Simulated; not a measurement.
Step 2 of the relaxation of W vacancy + Cu on the W site in bcc W, charge 0: positions (Å) and forces (eV/Å). Method: PBE, PAW (plane waves to 420 eV). 4×4×4 shifted k-points, no spin polarisation. The relaxation began from host sites. No random moves were made, so the site's symmetry is held.

```
53
Lattice="9.5529 0.0000 0.0000 0.0000 9.5529 0.0000 0.0000 0.0000 9.5529" Properties=species:S:1:pos:R:3:forces:R:3 pbc="T T T"
Cu     1.5223     1.5223     1.5223    0.0051    0.0051    0.0051
W     -0.0141    -0.0141     3.1674    0.2720    0.2720    0.5356
W      1.5873     1.5873     4.6775    0.0409    0.0409    1.1711
W      0.0018     0.0018     6.4380   -0.0162   -0.0162   -0.6923
W      1.5001     1.5001     8.1058    0.9991    0.9991   -1.1174
W     -0.0141     3.1674    -0.0141    0.2720    0.5356    0.2720
W      1.5873     4.6775     1.5873    0.0409    1.1711    0.0409
W     -0.0224     3.1287     3.1287    0.4810    0.4700    0.4700
W      1.5665     4.7651     4.7651    0.2097    0.2303    0.2303
W      0.0156     3.1410     6.3929   -0.2082    0.5037   -0.4072
W      1.5755     4.7765     7.9922    0.2067    0.1027   -0.4057
W      0.0018     6.4380     0.0018   -0.0162   -0.6923   -0.0162
W      1.5001     8.1058     1.5001    0.9991   -1.1174    0.9991
W      0.0156     6.3929     3.1410   -0.2082   -0.4072    0.5037
W      1.5755     7.9922     4.7765    0.2067   -0.4057    0.1027
W      0.0064     6.4029     6.4029   -0.0250   -0.4003   -0.4003
W      1.5334     8.0713     8.0713    0.6594   -1.3416   -1.3416
W      3.1674    -0.0141    -0.0141    0.5356    0.2720    0.2720
W      4.6775     1.5873     1.5873    1.1711    0.0409    0.0409
W      3.1287    -0.0224     3.1287    0.4700    0.4810    0.4700
W      4.7651     1.5665     4.7651    0.2303    0.2097    0.2303
W      3.1410     0.0156     6.3929    0.5037   -0.2082   -0.4072
W      4.7765     1.5755     7.9922    0.1027    0.2067   -0.4057
W      3.1287     3.1287    -0.0224    0.4700    0.4700    0.4810
W      4.7651     4.7651     1.5665    0.2303    0.2303    0.2097
W      3.1925     3.1925     3.1925    0.0018    0.0018    0.0018
W      4.7774     4.7774     4.7774    0.0636    0.0636    0.0636
W      3.1299     3.1299     6.4231    0.6019    0.6019   -0.5598
W      4.7878     4.7878     7.9859   -0.1063   -0.1063   -0.3567
W      3.1410     6.3929     0.0156    0.5037   -0.4072   -0.2082
W      4.7765     7.9922     1.5755    0.1027   -0.4057    0.2067
W      3.1299     6.4231     3.1299    0.6019   -0.5598    0.6019
W      4.7878     7.9859     4.7878   -0.1063   -0.3567   -0.1063
W      3.1421     6.3901     6.3901    0.5530   -0.2775   -0.2775
W      4.7665     7.9763     7.9763    0.0825   -0.2059   -0.2059
W      6.4380     0.0018     0.0018   -0.6923   -0.0162   -0.0162
W      8.1058     1.5001     1.5001   -1.1174    0.9991    0.9991
W      6.3929     0.0156     3.1410   -0.4072   -0.2082    0.5037
W      7.9922     1.5755     4.7765   -0.4057    0.2067    0.1027
W      6.4029     0.0064     6.4029   -0.4003   -0.0250   -0.4003
W      8.0713     1.5334     8.0713   -1.3416    0.6594   -1.3416
W      6.3929     3.1410     0.0156   -0.4072    0.5037   -0.2082
W      7.9922     4.7765     1.5755   -0.4057    0.1027    0.2067
W      6.4231     3.1299     3.1299   -0.5598    0.6019    0.6019
W      7.9859     4.7878     4.7878   -0.3567   -0.1063   -0.1063
W      6.3901     3.1421     6.3901   -0.2775    0.5530   -0.2775
W      7.9763     4.7665     7.9763   -0.2059    0.0825   -0.2059
W      6.4029     6.4029     0.0064   -0.4003   -0.4003   -0.0250
W      8.0713     8.0713     1.5334   -1.3416   -1.3416    0.6594
W      6.3901     6.3901     3.1421   -0.2775   -0.2775    0.5530
W      7.9763     7.9763     4.7665   -0.2059   -0.2059    0.0825
W      6.3995     6.3995     6.3995   -0.3829   -0.3829   -0.3829
W      8.0159     8.0159     8.0159   -0.7458   -0.7458   -0.7458
```

The cell's energy here lies 1.49 eV above the relaxed end, reached after 6 steps.
